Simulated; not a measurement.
The reference is Sn (space group I4_1/amd, No. 141).

```yaml
crystal:
  lattice:
    - [-2.94311, 2.94311, 1.59186]
    - [2.94311, -2.94311, 1.59186]
    - [2.94311, 2.94311, -1.59186]
  atoms:
    - { symbol: Sn, position: [0.75000, 0.25000, 0.50000] }
    - { symbol: Sn, position: [0.00000, 0.00000, 0.00000] }
```

The other end (x = 1) is Ir (space group I4_1/amd, No. 141; a hypothetical phase, not in the database extracts checked): 15.90 Å³/atom, gap zero; this end is not the ambient phase of Ir, which is fcc.

Calculations: Kohn–Sham DFT with the r2SCAN functional, run with PAW and 500 eV plane waves, spin-orbit coupling left out.

Base values:

```
Quantity                         Value
-----------------------------  -------
Shortest interatomic distance  3.049 Å
```

Now apply this change: a fraction x = 0.625 of the Sn sites is given to Ir, ordered in a cell of 8 atoms (starting symmetry Cm) and fully relaxed.

Starting cell:

```yaml
crystal:
  lattice:
    - [-2.65657, -2.65657, 1.43688]
    - [-2.65657, 2.65657, 1.43688]
    - [-5.31313, 0.00000, -8.62127]
  atoms:
    - { symbol: Ir, position: [0.56250, 0.56250, 0.93750] }
    - { symbol: Sn, position: [0.81250, 0.81250, 0.68750] }
    - { symbol: Ir, position: [0.06250, 0.06250, 0.43750] }
    - { symbol: Sn, position: [0.31250, 0.31250, 0.18750] }
    - { symbol: Ir, position: [0.00000, 0.00000, 0.00000] }
    - { symbol: Sn, position: [0.25000, 0.25000, 0.75000] }
    - { symbol: Ir, position: [0.50000, 0.50000, 0.50000] }
    - { symbol: Ir, position: [0.75000, 0.75000, 0.25000] }
```

Problem. How does this affect the mixing energy?

Solution. The mixing energy comes out as -0.35 eV/atom (to 0.01 eV only: unlike meshes or grids) (against β-Sn and Ir in the same hypothetical structure; fcc Ir lies lower, so this is not a formation energy and does not show that the alloy is stable).

Problem. What does the calculation give for the shortest interatomic distance after the change?

Solution. The shortest interatomic distance decreases by 0.427 Å to 2.622 Å.

These are small ordered cells, not random alloys; other orderings at the same x differ. Whether these cells are dynamically stable was not tested. All final runs are without spin polarisation. Under x(Ir) = 0.625, 8 atoms, Cm the cell changed shape so far that it is another structure.
